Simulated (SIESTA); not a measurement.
Input and output of a self-consistent single point for NaYS2 (R-3m, 4 atoms in the cell) (SIESTA).

Level of theory: LDA PW92, numerical atomic orbitals TZP, PseudoDojo LDA standard norm-conserving potentials (rewritten from UPF to PSML) (SIESTA).

```xyz
4
Lattice="1.9878 1.1476 6.6009 -1.9878 1.1476 6.6009 0.0000 -2.2953 6.6009" Properties=species:S:1:pos:R:3 pbc="T T T"
Na     0.0000     0.0000     0.0000
Y      0.0000     0.0000     9.9013
S      0.0000     0.0000     4.8104
S      0.0000     0.0000    14.9921
```

Reference input (self-consistent single point, DFT, LDA PW92, numerical atomic orbitals TZP, PseudoDojo LDA standard norm-conserving potentials (rewritten from UPF to PSML)): XC.functional = LDA; XC.authors = PW92; potentials = PseudoDojo LDA standard; PAO.BasisSize = TZP; PAO.EnergyShift = 0.01 Ry; MeshCutoff = 300 Ry; kgrid.MonkhorstPack = 7 7 7; OccupationFunction = FD; ElectronicTemperature = 10 K; MaxSCFIterations = 150; SCF.Mixer.Method = Pulay; SCF.Mixer.Weight = 0.2. This run's input differs from it in these lines:

```diff
@@ -31,5 +31,5 @@
 %block kgrid.MonkhorstPack
-    7   0   0  0.0
-    0   7   0  0.0
-    0   0   7  0.0
+    5   0   0  0.0
+    0   5   0  0.0
+    0   0   5  0.0
 %endblock kgrid.MonkhorstPack
```

Output (repeated stretches shortened):

```
        iscf     Eharris(eV)        E_KS(eV)     FreeEng(eV)     dDmax    Ef(eV) dHmax(eV)
   scf:    1    -2961.460017    -2959.974912    -2959.974912  1.813706 -5.704743  4.677547
   scf:    2    -2961.084394    -2960.599629    -2960.599629  0.054349 -6.276890  2.467340
   scf:    3    -2960.948375    -2960.828394    -2960.828394  0.057515 -4.063378  1.410568
   scf:    4    -2960.860635    -2960.849074    -2960.849074  0.027548 -4.534505  0.468794
   scf:    5    -2960.834331    -2960.846089    -2960.846089  0.019765 -4.844021  0.373440
   [... 2 lines left out ...]
   scf:    8    -2960.852829    -2960.852810    -2960.852810  0.000147 -4.856773  0.041177
   scf:    9    -2960.852905    -2960.852880    -2960.852880  0.000647 -4.854172  0.001472
   scf:   10    -2960.852880    -2960.852880    -2960.852880  0.000030 -4.854091  0.000403
   scf:   11    -2960.852880    -2960.852880    -2960.852880  0.000009 -4.854053  0.000087
SCF Convergence by DM+H criterion
max |DM_out - DM_in|         :     0.0000092413
max |H_out - H_in|      (eV) :     0.0000867191
SCF cycle converged after 11 iterations

Using DM_out to compute the final energy and forces

siesta: E_KS(eV) =            -2960.8529

siesta: E_KS - E_eggbox =     -2960.8529

siesta: Atomic forces (eV/Ang):
     1    0.000000    0.000000    0.000000
     2   -0.000000   -0.000000   -0.000000
     3   -0.000000    0.000000   -0.225782
     4    0.000000   -0.000000    0.225782
   Tot    0.000000    0.000000   -0.000000
   Max    0.225782
   Res    0.092175    sqrt( Sum f_i^2 / 3N )
   Max    0.225782    constrained

Stress tensor Voigt[x,y,z,yz,xz,xy] (kbar):       40.20       40.20       31.46       -0.00       -0.00       -0.00
(Free)E + p*V (eV/cell)    -2962.9557
   [... lines left out ...]
siesta: FreeEng =     -2960.852880
   [... lines left out ...]
siesta:     0.025094   -0.000000    0.000000
siesta:    -0.000000    0.025094   -0.000000
siesta:    -0.000000   -0.000000    0.019635

siesta: Cell volume =         90.348121 Ang**3

siesta: Pressure (static):
siesta:                Solid            Molecule  Units
siesta:          -0.00025349         -0.00034586  Ry/Bohr**3
siesta:          -0.02327421         -0.03175565  eV/Ang**3
siesta:         -37.28939059        -50.87816261  kBar
```

The run converged in 11 iterations. Against the reference run the free energy goes up by 1.6 meV/atom, the pressure moves little (-3.76 to -3.73 GPa), the largest force stays at 0.226 eV/Å and the gap on the mesh goes from 2.101 to 2.146 eV.

The starting cell comes from a database of computed structures (which also holds hypothetical and non-ambient phases and stackings), without a prior relaxation at this level. Values carry the incompleteness of an atom-centred basis. With a pressure of about -4 GPa the cell is away from its equilibrium volume at this level. Another mesh or the band path of this cell gives a smaller gap, so this value is not converged in the mesh.

Cost on one core of a shared machine: roughly 2 min.
